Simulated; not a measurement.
# Mo, alloy series

The parent structure is Mo in the bcc (W type) structure (space group Im-3m, No. 229; a = 3.130 Å).

The other end (x = 1) is Pb in the bcc (W type) structure (space group Im-3m, No. 229; a model cell, its experimental status unchecked): 30.01 Å³/atom, gap zero; this end may not be an ambient phase.

Pb replaces a fraction x of Mo; each row is one arrangement (x, atoms in the cell, starting space group or random), fully relaxed.

Level of theory: PBEsol, PAW, 420 eV (no spin-orbit coupling).

Notes on the quantities. mixing energy: to 0.01 eV only: unlike meshes or grids; against an end that may be hypothetical; deviation of the volume from the linear: Vegard-type) interpolation.

```json
[
 {"case": "base", "shortest interatomic distance": "2.710 Å", "mixing energy": "–", "deviation of the volume from the linear": "–"},
 {"case": "x(Pb) = 0.25, 4 atoms, P4/mmm", "shortest interatomic distance": "2.713 Å", "mixing energy": "+0.51 eV/atom", "deviation of the volume from the linear": "-9.1 %"},
 {"case": "x(Pb) = 0.333, 3 atoms, I4/mmm", "shortest interatomic distance": "[?]", "mixing energy": "[?]", "deviation of the volume from the linear": "-12.4 %"},
 {"case": "x(Pb) = 0.667, 3 atoms, I4/mmm", "shortest interatomic distance": "2.980 Å", "mixing energy": "+0.58 eV/atom", "deviation of the volume from the linear": "-14.3 %"},
 {"case": "x(Pb) = 0.75, 4 atoms, P2/m", "shortest interatomic distance": "2.993 Å", "mixing energy": "+0.68 eV/atom", "deviation of the volume from the linear": "-7.3 %"}
]
```

Question: Some entries are withheld; estimate them.

Answer: 
- x(Pb) = 0.333, 3 atoms, I4/mmm, shortest interatomic distance: 2.683 Å
- x(Pb) = 0.333, 3 atoms, I4/mmm, mixing energy: +0.49 eV/atom

These are small ordered cells, not random alloys; other orderings at the same x differ. Stability against distortions was not tested. The final runs are not spin-polarised. Mo3Pb, MoPb2 and MoPb3 have a high density of states at the Fermi level and may be magnetic at this level. This is not the structure that Pb has at room temperature and ambient pressure.
